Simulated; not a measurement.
# Several settings converged on LaO2 (Pm, 6 atoms in the cell)

```xyz
6
Lattice="4.3200 0.0000 0.0000 0.0000 3.9459 0.0000 -1.1022 0.0000 6.2871" Properties=species:S:1:pos:R:3 pbc="T T T"
La     3.2565     2.9594     1.3040
La    -0.0386     0.9865     5.0330
O      0.1465     2.9594     3.4297
O      3.0714     0.9865     2.8574
O      1.0694     2.9594     0.1940
O      2.1485     0.9865     6.0930
```

Base method: PBEsol, default PAW files made with PBE (plane waves), without spin polarisation. The cell is a metal with holes in its oxygen 2p bands; a magnetic state, which was not tried, may lie lower.

Base settings: basis.ecutwfc = 420 eV; kpoints.mp_grid.grid = 7 7 4; hamiltonian.xc = pbesol; hamiltonian.pseudopotentials = {kind: paw} (the program's default PAW files); scf.occupations.method = gaussian; scf.occupations.width = 0.1 eV.

The count of work is k-points × plane waves × bands × iterations; it is no time. Core times come from one kind of shared machine, to one figure; runs under 30 s give none.

**The k-point mesh**

The second cell is the first with its lattice scaled by 0.98.

Only quantities that move along the ladder and can be compared are tabulated.

```tsv
kpoints.mp_grid.grid	free energy less the last step's (meV/atom)	energy of the compressed cell less the first (meV/atom)	pressure (GPa)	largest difference of a force vector from the last step's (eV/Å)	count of work / last
2 2 1	44.33	-7.31	-4.19	0.449	0.012
2 2 2	21.81	-9.23	-4.48	0.296	0.023
2 3 2	1.55	-15.92	-5.34	0.101	0.025
4 4 3	0.01	-15.25	-5.25	0.056	0.067
5 5 3	-0.55	-15.73	-5.31	0.020	0.076
6 6 4	0.01	-15.34	-5.27	0.014	0.18
7 7 4	-0.04	-15.57	-5.29	0.010	0.19
11 12 8	0.00	-15.49	-5.28	0.000	1.0
```

Coarsest kpoints.mp_grid.grid that holds the pressure within 0.1 GPa of the last step, with all finer ones: 2 3 2, at 0.025 of the last step's count of work; the step before is off by 0.81 GPa.

Coarsest kpoints.mp_grid.grid that holds the forces within 0.005 eV/Å: not settled: the last two steps still differ by 0.010 eV/Å, over half the tolerance, so the ladder does not show it.

Coarsest kpoints.mp_grid.grid that holds the free energy within 5 meV/atom of the last step, with all finer ones: 2 3 2, at 0.025 of the last step's count of work; the step before is off by 22 meV/atom.

The energy difference between the two cells stays within 1 meV/atom of the last step's from 2 3 2 on, the total only from 4 4 3 on: much of the error is common to both cells and cancels.

**The k-point mesh at a smearing width of 0.05 eV**

In this ladder: scf.occupations.width = 0.05 eV.

Only quantities that move along the ladder and can be compared are tabulated.

| kpoints.mp_grid.grid | free energy less the last step's (meV/atom) | pressure (GPa) | largest difference of a force vector from the last step's (eV/Å) | count of work / last | core time / last (rough) |
|---|---|---|---|---|---|
| 3 3 2 | -1.28 | -5.48 | 0.120 | 0.0080 | – |
| 4 4 3 | 0.25 | -5.27 | 0.064 | 0.019 | – |
| 5 5 4 | -0.80 | -5.34 | 0.018 | 0.028 | – |
| 7 8 5 | -0.05 | -5.30 | 0.007 | 0.069 | – |
| 10 11 7 | 0.03 | -5.31 | 0.001 | 0.17 | 0.2 |
| 13 13 9 | 0.01 | -5.30 | 0.001 | 0.35 | 0.3 |
| 18 20 13 | 0.00 | -5.31 | 0.000 | 1.0 | 1 |

Coarsest kpoints.mp_grid.grid that holds the free energy within 0.5 meV/atom of the last step, with all finer ones: 7 8 5, at 0.069 of the last step's count of work; the step before is off by 0.80 meV/atom.

Coarsest kpoints.mp_grid.grid that holds the pressure within 0.05 GPa of the last step, with all finer ones: 4 4 3, at 0.019 of the last step's count of work; the step before is off by 0.17 GPa.

Coarsest kpoints.mp_grid.grid that holds the forces within 0.005 eV/Å of the last step, with all finer ones: 10 11 7, at 0.17 of the last step's count of work and about 0.2 of the last step's time; the step before is off by 0.007 eV/Å.

**The width of Gaussian smearing**

In this ladder: kpoints.mp_grid.grid = 12 12 7.

Narrow widths need finer meshes than wide ones, so the last steps can hold mesh noise.

Only quantities that move along the ladder and can be compared are tabulated; pressure and forces are left out.

```tsv
scf.occupations.width	free energy less the last step's (meV/atom)	energy extrapolated to zero width less the last step's (meV/atom)	core time / last (rough)
1 eV	-202.17	-57.96	0.9
0.5 eV	-68.89	-16.15	1.0
0.3 eV	-27.81	-5.22	0.9
0.1 eV	0.00	0.00	1
```

Widest scf.occupations.width that holds the energy extrapolated to zero width within 2 meV/atom: not settled: the last two steps still differ by 5.2 meV/atom, over half the tolerance, so the ladder does not show it.

Widest scf.occupations.width that holds the free energy within 5 meV/atom: not settled: the last two steps still differ by 28 meV/atom, over half the tolerance, so the ladder does not show it.

The extrapolation to zero width removes most of the smearing's effect on the energy.

On the base run: the starting cell comes from a database of computed structures (which also holds hypothetical and non-ambient phases and stackings), without a prior relaxation at this level. Its lattice was rescaled by up to half a per cent. One atom was moved a little off its site on purpose. In the base run, with a pressure of about -5 GPa the cell is away from its equilibrium volume at this level. The program's pressure includes its estimate of the finite-basis (Pulay) stress.

Left out of this page: 2 runs of the series outside the window shown, repeating another row's setting, or not comparable.

Keys are those of the program.
